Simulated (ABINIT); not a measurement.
A self-consistent single point of Li (Im-3m, 1 atom in the cell) with ABINIT

Method of the run: PBEsol, norm-conserving pseudopotentials (PseudoDojo nc-sr-04 PBEsol standard) (plane waves; ABINIT).

Input:

```
# Li, PseudoDojo nc-sr-04 PBEsol standard
pp_dirpath "./"
pseudos "Li.upf"
acell 3*1.0 Angstrom
rprim
        -1.7502350000    1.7502350000    1.7502350000
         1.7502350000   -1.7502350000    1.7502350000
         1.7502350000    1.7502350000   -1.7502350000
natom 1
ntypat 1
znucl 3
typat 1
xcart
         0.0000000000    0.0000000000    0.0000000000
      Angstrom
ecut 1007 eV
occopt 7
tsmear 0.1 eV
nband 7
kptopt 1
ngkpt 11 11 11
nshiftk 1
shiftk 0 0 0
nstep 60
toldfe 1.0e-09
prtwf 0
prtden 0
```

Output, abridged:

```
 Symmetries : space group Im -3 m (#229); Bravais cI (body-center cubic)

 -outvars: echo values of preprocessed input variables --------
            acell      1.8897261329E+00  1.8897261329E+00  1.8897261329E+00 Bohr
             ecut      3.70065707E+01 Hartree
              ixc     -116133
         kptrlatt       11    0    0      0   11    0      0    0   11
          kptrlen      6.30156682E+01
            natom           1
            nband           7
            ngfft          32      32      32
             nkpt          56
            nstep          60
             nsym          48
           ntypat           1
           occopt           7
            rprim     -1.7502350000E+00  1.7502350000E+00  1.7502350000E+00
                       1.7502350000E+00 -1.7502350000E+00  1.7502350000E+00
                       1.7502350000E+00  1.7502350000E+00 -1.7502350000E+00
          spgroup         229
           toldfe      1.00000000E-09 Hartree
           tsmear      3.67493254E-03 Hartree
            typat      1
            znucl        3.00000

== DATASET  1 ==================================================================

 Real(R)+Recip(G) space primitive vectors, cartesian coordinates (Bohr,Bohr^-1):
 R(1)= -3.3074648  3.3074648  3.3074648  G(1)=  0.0000000  0.1511732  0.1511732
 R(2)=  3.3074648 -3.3074648  3.3074648  G(2)=  0.1511732  0.0000000  0.1511732
 R(3)=  3.3074648  3.3074648 -3.3074648  G(3)=  0.1511732  0.1511732  0.0000000
 Unit cell volume ucvol=  1.4472571E+02 bohr^3
 Angles (23,13,12)=  1.09471221E+02  1.09471221E+02  1.09471221E+02 degrees

 getcut: wavevector=  0.0000  0.0000  0.0000  ngfft=  32  32  32
         ecut(hartree)=     37.007   => boxcut(ratio)=   2.04180

12 -116133 1 -1 1944                          pspcod,pspxc,lmax,lloc,mmax
     nproj     2     2

   7.82578949E+00                                ecore*ucvol(ha*bohr**3)

_setup2: Arith. and geom. avg. npw (full set) are    1556.675    1556.659

--- !BeginCycle
solver: {iscf: 7, nstep: 60, nline: 4, wfoptalg: 0, }
tolerances: {toldfe: 1.00E-09, }
...

     iter   Etot(hartree)      deltaE(h)  residm     vres2
 ETOT  1  -7.1521294826854    -7.152E+00 1.718E-02 1.873E-01
 ETOT  2  -7.1543530977338    -2.224E-03 2.286E-05 3.226E-03
 ETOT  3  -7.1543531348251    -3.709E-08 6.183E-05 1.607E-04
 ETOT  4  -7.1543531386222    -3.797E-09 2.260E-06 5.218E-06
 ETOT  5  -7.1543531387286    -1.064E-10 1.012E-05 9.713E-08
 ETOT  6  -7.1543531387316    -3.002E-12 1.850E-07 8.792E-10

 At SCF step    6, etot is converged :
  for the second time, diff in etot=  3.002E-12 < toldfe=  1.000E-09

 Cartesian components of stress tensor (hartree/bohr^3)
  sigma(1 1)=  2.52854925E-05  sigma(3 2)=  0.00000000E+00
  sigma(2 2)=  2.52854925E-05  sigma(3 1)=  0.00000000E+00
  sigma(3 3)=  2.52854925E-05  sigma(2 1)=  0.00000000E+00

 ----iterations are completed or convergence reached----

 reduced coordinates (array xred) for    1 atoms
       0.000000000000      0.000000000000      0.000000000000
 cartesian forces (eV/Angstrom) at end:
    1     -0.00000000000000    -0.00000000000000    -0.00000000000000
 frms,max,avg= 0.0000000E+00 0.0000000E+00   0.000E+00  0.000E+00  0.000E+00 e/A
 length scales=  1.889726132886  1.889726132886  1.889726132886 bohr
              =  1.000000000000  1.000000000000  1.000000000000 angstroms
 Fermi (or HOMO) energy (hartree) =   0.01106   Average Vxc (hartree)=  -0.25066
 Eigenvalues (hartree) for nkpt=  56  k points:
 kpt#   1, nband=  7, wtk=  0.00075, kpt=  0.0000  0.0000  0.0000 (reduced coord)
  -1.68181   -0.11772    0.52888    0.52888    0.52888    0.69674    0.69674
      occupation numbers for kpt#   1
   2.00000    2.00000    0.00000    0.00000    0.00000    0.00000    0.00000
 prteigrs : prtvol=0 or 1, do not print more k-points.

--- !EnergyTerms
comment             : Components of total free energy in Hartree
kinetic             :  5.18344363010347E+00
hartree             :  1.80821552706634E+00
xc                  : -1.61633244597482E+00
Ewald energy        : -2.47569534719150E+00
psp_core            :  5.40732496432861E-02
local_psp           : -5.57961670620520E+00
non_local_psp       : -4.52834829461911E+00
internal            : -7.15426038717754E+00
'-kT*entropy'       : -9.27515540217899E-05
total_energy        : -7.15435313873156E+00
total_energy_eV     : -1.94679849528020E+02
band_energy         : -3.40193641774601E+00
...

-Cartesian components of stress tensor (GPa)         [Pressure= -7.4392E-01 GPa]
- sigma(1 1)=  7.43924747E-01  sigma(3 2)=  0.00000000E+00
- sigma(2 2)=  7.43924747E-01  sigma(3 1)=  0.00000000E+00
- sigma(3 3)=  7.43924747E-01  sigma(2 1)=  0.00000000E+00

 Calculation completed.
```

The run converged in 6 iterations.

The starting cell has typed, rounded lattice constants, without a prior relaxation at this level. Its lattice was rescaled by up to half a per cent.
